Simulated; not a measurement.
A structure of Zn(Ge,Sn)P2 alloy cell SnZn2GeP4 (chalcopyrite start) off equilibrium:

```xyz
16
Lattice="5.6145 0.0000 0.0000 0.0000 5.6145 0.0000 0.0000 0.0000 11.1616" Properties=species:S:1:pos:R:3 pbc="T T T"
Zn     0.0000     0.0000     0.0000
Zn     2.8072     2.8072     5.5808
Zn     0.0000     2.8072     2.7904
Zn     2.8072     0.0000     8.3712
Ge     0.0000     0.0000     5.5808
Ge     2.8072     2.8072     0.0000
Sn     2.8072     0.0000     2.7904
Sn     0.0000     2.8072     8.3712
P      1.4796     1.2971     6.8700
P      4.2868     4.1044     1.2892
P      4.1044     1.3277     9.8724
P      1.2971     4.1349     4.2916
P      1.3277     1.5102     1.2892
P      4.1349     4.3174     6.8700
P      4.3174     1.4796     4.2916
P      1.5102     4.2868     9.8724
```

These are PBE (plane waves to 420 eV, PAW) values and carry that method's errors. Spin–orbit coupling is left out. Its k-point mesh 4×4×2, Fermi–Dirac width 0.01 eV.

Task: What forces act on the atoms (eV/Å, in the order given), and what is the pressure?

Result: 
| atom | Fx | Fy | Fz |
|---|---|---|---|
| Zn1 | 0.000 | 0.000 | 0.000 |
| Zn2 | 0.000 | 0.000 | 0.000 |
| Zn3 | 0.000 | 0.000 | 0.000 |
| Zn4 | 0.000 | 0.000 | 0.000 |
| Ge5 | 0.000 | 0.000 | 0.000 |
| Ge6 | 0.000 | 0.000 | 0.000 |
| Sn7 | 0.000 | 0.000 | 0.000 |
| Sn8 | 0.000 | 0.000 | 0.000 |
| P9 | -0.231 | 0.228 | 0.526 |
| P10 | -0.231 | 0.228 | 0.526 |
| P11 | 0.228 | 0.231 | -0.526 |
| P12 | 0.228 | 0.231 | -0.526 |
| P13 | 0.231 | -0.228 | 0.526 |
| P14 | 0.231 | -0.228 | 0.526 |
| P15 | -0.228 | -0.231 | -0.526 |
| P16 | -0.228 | -0.231 | -0.526 |

Pressure: -0.56 GPa.
